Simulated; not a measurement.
**ZnInGaO4: pressure series**

The parent structure is an ordered model of ZnInGaO₄ (space group R3m, No. 160), with Ga and Zn in separate layers; in the real crystal they share the same sites at random.

```xyz
7
Lattice="1.6574 0.9569 8.5837 -1.6574 0.9569 8.5837 0.0000 -1.9138 8.5837" Properties=species:S:1:pos:R:3 pbc="T T T"
In     0.0000     0.0000    25.6752
Ga     0.0000     0.0000     5.4816
Zn     0.0000     0.0000    20.1196
O      0.0000     0.0000     3.5090
O      0.0000     0.0000    22.6309
O      0.0000     0.0000     7.4358
O      0.0000     0.0000    18.1522
```

Cell and atoms are relaxed at each pressure.

Computed with PBEsol (plane waves to 420 eV, PAW, without spin-orbit coupling).

```tsv
P (GPa)	V (Å³/atom)
0.90	11.608
2.10	11.531
4.50	11.383
9.00	11.131
14.99	10.836
22.49	10.518
30.00	10.242
```

A third-order Birch–Murnaghan fit to these points gives V₀ = 11.67 Å³/atom, B₀ = 172 GPa and B₀′ = 4.5. At pressure 30 GPa the volume is 87.8 % of V₀.

Between the base and pressure 15 GPa the gap moves from 1.17 eV to 1.46 eV, a mean slope of 19 meV/GPa.

Load acts through the strain it causes; cell and atoms are relaxed under it. No phonon test of stability was made. No other phases were tried under pressure.

The program is a quantum-chemistry and plane-wave code.
